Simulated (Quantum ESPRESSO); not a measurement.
Output of a Quantum ESPRESSO run (abridged):

```
     Message from routine setup:
     using ibrav=0 with symmetry is DISCOURAGED, use correct ibrav instead
     G-vector sticks info
     --------------------
     sticks:   dense  smooth     PW     G-vecs:    dense   smooth      PW
     Sum        2313    1151    407                50073    17749    3731

     bravais-lattice index     =            0
     lattice parameter (alat)  =       8.7839  a.u.
     unit-cell volume          =     371.0311 (a.u.)^3
     number of atoms/cell      =            4
     number of atomic types    =            2
     number of electrons       =        27.00
     number of Kohn-Sham states=           18
     kinetic-energy cutoff     =      50.0000  Ry
     charge density cutoff     =     400.0000  Ry
     scf convergence threshold =      1.0E-09
     mixing beta               =       0.4000
     number of iterations used =            8  plain     mixing
     Exchange-correlation= SLA  PW   PSX  PSC
                           (   1   4  10   8   0   0   0)

     crystal axes: (cart. coord. in units of alat)
               a(1) = (  -0.409815   0.409815   0.814926 )
               a(2) = (   0.409815  -0.409815   0.814926 )
               a(3) = (   0.409815   0.409815  -0.814926 )

     reciprocal axes: (cart. coord. in units 2 pi/alat)
               b(1) = (  0.000000  1.220063  0.613553 )
               b(2) = (  1.220063  0.000000  0.613553 )
               b(3) = (  1.220063  1.220063  0.000000 )

     ./li_pbesol_v1.4.uspp.F.UPF
     Pseudo is Ultrasoft, Zval =  3.0
     Using radial grid of  751 points,  5 beta functions with:
     Q(r) pseudized with 10 coefficients,  rinner =    1.150   1.150   1.150

     ./ni_pbesol_v1.4.uspp.F.UPF
     Pseudo is Ultrasoft + core correction, Zval = 18.0
     Using radial grid of  865 points,  6 beta functions with:
     Q(r) pseudized with 10 coefficients,  rinner =    0.980   0.980   0.980
                                                       0.980   0.980

     atomic species   valence    mass     pseudopotential
     Li                3.00     6.94000     Li( 1.00)
     Ni               18.00    58.69340     Ni( 1.00)

     16 Sym. Ops., with inversion, found

   Cartesian axes

     site n.     atom                  positions (alat units)
         1        Li     tau(   1) = (  -0.0000000   0.4098148   0.4074628  )
         2        Li     tau(   2) = (   0.4098148  -0.0000000   0.4074628  )
         3        Li     tau(   3) = (   0.0000000   0.0000000   0.8149256  )
         4        Ni     tau(   4) = (   0.0000000   0.0000000   0.0000000  )

   Crystallographic axes

     site n.     atom                  positions (cryst. coord.)
         1        Li     tau(   1) = (  0.7500000  0.2500000  0.5000000  )
         2        Li     tau(   2) = (  0.2500000  0.7500000  0.5000000  )
         3        Li     tau(   3) = (  0.5000000  0.5000000  0.0000000  )
         4        Ni     tau(   4) = (  0.0000000  0.0000000  0.0000000  )

     number of k points=   163  Fermi-Dirac smearing, width (Ry)=  0.0100
                       cart. coord. in units 2pi/alat
        k(    1) = (   0.0000000   0.0000000   0.0000000), wk =   0.0011574
        k(    2) = (   0.1016720   0.1016720   0.0000000), wk =   0.0046296
        k(    3) = (   0.2033439   0.2033439   0.0000000), wk =   0.0046296
   [... 160 lines left out ...]

     Dense  grid:    50073 G-vectors     FFT dimensions: (  60,  60,  60)

     Smooth grid:    17749 G-vectors     FFT dimensions: (  40,  40,  40)

     Initial potential from superposition of free atoms

     starting charge      23.6476, renormalised to      27.0000

     Self-consistent Calculation

     iteration #  1     ecut=    50.00 Ry     beta= 0.40
     Davidson diagonalization with overlap

---- Real-time Memory Report at c_bands before calling an iterative solver
           212 MiB given to the printing process from OS
           140 MiB allocation reported by mallinfo(arena+hblkhd)
------------------
     ethr =  1.00E-02,  avg # of iterations =  3.8

     total energy              =    -359.29680920 Ry
     estimated scf accuracy    <      77.99290700 Ry

     iteration #  2     ecut=    50.00 Ry     beta= 0.40
     Davidson diagonalization with overlap

---- Real-time Memory Report at c_bands before calling an iterative solver
           317 MiB given to the printing process from OS
           155 MiB allocation reported by mallinfo(arena+hblkhd)
------------------
     ethr =  1.00E-02,  avg # of iterations =  5.8

     total energy              =    -386.08652341 Ry
     estimated scf accuracy    <      29.40577752 Ry

     iteration #  3     ecut=    50.00 Ry     beta= 0.40
     Davidson diagonalization with overlap

---- Real-time Memory Report at c_bands before calling an iterative solver
           318 MiB given to the printing process from OS
           156 MiB allocation reported by mallinfo(arena+hblkhd)
------------------
     ethr =  1.00E-02,  avg # of iterations =  2.0

     total energy              =    -386.39906968 Ry
     estimated scf accuracy    <       6.24017549 Ry

   [... 33 blocks of this kind left out ...]

     iteration # 37     ecut=    50.00 Ry     beta= 0.40
     Davidson diagonalization with overlap

---- Real-time Memory Report at c_bands before calling an iterative solver
           323 MiB given to the printing process from OS
           159 MiB allocation reported by mallinfo(arena+hblkhd)
------------------
     ethr =  4.78E-11,  avg # of iterations =  2.9

     total energy              =    -386.15627428 Ry
     estimated scf accuracy    <       0.00000001 Ry

     iteration # 38     ecut=    50.00 Ry     beta= 0.40
     Davidson diagonalization with overlap

---- Real-time Memory Report at c_bands before calling an iterative solver
           323 MiB given to the printing process from OS
           159 MiB allocation reported by mallinfo(arena+hblkhd)
------------------
     ethr =  4.07E-11,  avg # of iterations =  1.1

     End of self-consistent calculation

          k = 0.0000 0.0000 0.0000 (  2205 PWs)   bands (ev):

   -97.1280 -57.6983 -57.6983 -57.6951 -40.2806 -40.2014 -40.1995  -0.0868
     3.5243   3.7533   3.7533   3.7539   4.0528   7.0450   9.7116   9.7116
    10.2710  10.2710

     occupation numbers
     1.0000   1.0000   1.0000   1.0000   1.0000   1.0000   1.0000   1.0000
     0.9999   0.9992   0.9992   0.9992   0.9928   0.0000   0.0000   0.0000
     0.0000   0.0000

          k = 0.1017 0.1017 0.0000 (  2183 PWs)   bands (ev):

   -97.1280 -57.6983 -57.6983 -57.6951 -40.2781 -40.2020 -40.2012   0.0193
     3.5362   3.7251   3.7457   3.7619   4.0156   7.2247   8.8944   8.9471
     9.5510  10.2971

     occupation numbers
     1.0000   1.0000   1.0000   1.0000   1.0000   1.0000   1.0000   1.0000
     0.9998   0.9994   0.9992   0.9992   0.9945   0.0000   0.0000   0.0000
     0.0000   0.0000

   [... 161 blocks of this kind left out ...]

     the Fermi energy is     4.7236 ev

!    total energy              =    -386.15627428 Ry
     estimated scf accuracy    <          1.3E-12 Ry
     smearing contrib. (-TS)   =      -0.00860310 Ry
     internal energy E=F+TS    =    -386.14767118 Ry

     The total energy is F=E-TS. E is the sum of the following terms:
     one-electron contribution =    -344.62340899 Ry
     hartree contribution      =     173.80573707 Ry
     xc contribution           =     -45.12622000 Ry
     ewald contribution        =    -170.20377925 Ry

     convergence has been achieved in  38 iterations

     Forces acting on atoms (cartesian axes, Ry/au):

     atom    1 type  1   force =     0.00000000    0.00000000    0.00000000
   [... zero for the other atoms too ...]

     Total force =     0.000000     Total SCF correction =     0.000000

          total   stress  (Ry/bohr**3)                   (kbar)     P=       -7.77
  -0.00003804   0.00000000  -0.00000000           -5.60        0.00       -0.00
   0.00000000  -0.00003804   0.00000000            0.00       -5.60        0.00
  -0.00000000  -0.00000000  -0.00008235           -0.00       -0.00      -12.11

   JOB DONE.
```

**Question.** Write an input that gives this output.

**Answer.** Other spellings and defaults could give the same log, and not every line can be read from it. The input that was run (DFT, PBEsol, plane waves, GBRV 1.5 ultrasoft (PBESOL) pseudopotentials):

```fortran
&CONTROL
   calculation = 'scf'
   prefix = 'run'
   outdir = './work'
   pseudo_dir = './'
   verbosity = 'high'
   tprnfor = .true.
   tstress = .true.
/
&SYSTEM
   ibrav = 0
   nat = 4
   ntyp = 2
   ecutwfc = 50
   ecutrho = 400
   occupations = 'smearing'
   smearing = 'fd'
   degauss = 0.0099958
/
&ELECTRONS
   conv_thr = 1.0d-9
   mixing_beta = 0.4
/
ATOMIC_SPECIES
Li     6.9400  li_pbesol_v1.4.uspp.F.UPF
Ni    58.6934  ni_pbesol_v1.4.uspp.F.UPF
ATOMIC_POSITIONS {crystal}
Li    0.7500000000    0.2500000000    0.5000000000
Li    0.2500000000    0.7500000000    0.5000000000
Li    0.5000000000    0.5000000000    0.0000000000
Ni    0.0000000000    0.0000000000    0.0000000000
K_POINTS {automatic}
12 12 12  0 0 0
CELL_PARAMETERS {angstrom}
  -1.9049100000     1.9049100000     3.7879550000
   1.9049100000    -1.9049100000     3.7879550000
   1.9049100000     1.9049100000    -3.7879550000
```

The starting cell comes from a database of computed structures (which also holds hypothetical and non-ambient phases and stackings), without a prior relaxation at this level. Spin polarisation is off.
